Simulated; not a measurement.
A calculation on Hg (R-3m, No. 166) returned lattice constant a 3.571 Å, lattice parameter c 6.507 Å, cohesive energy 0.57 eV/atom.

Question: Which level of theory produced these numbers?
(A) PBEsol-D3(BJ)
(B) PBE0
(C) PBE-D3(BJ)
(D) PBEsol

Answer: D, PBEsol

The others give: PBE-D3(BJ) 3.626 Å, 6.629 Å, 0.56 eV/atom; PBE0 3.662 Å, 6.823 Å, 0.18 eV/atom; PBEsol-D3(BJ) 3.326 Å, 6.842 Å, 1.01 eV/atom.

Unless a cell is named, each level is at its own relaxed cell (PBE-D3(BJ) 25.16, PBE0 26.42, PBEsol 23.95, PBEsol-D3(BJ) 21.85 Å³/atom).

Caveats: the relaxation could not lower the start's symmetry, so the cell can be a saddle point above a distorted one (PBE-D3(BJ), PBE0, PBEsol-D3(BJ), PBEsol). The program's density-functional and Hartree–Fock values are scalar-relativistic unless marked +SOC, with PAW data made under PBE.
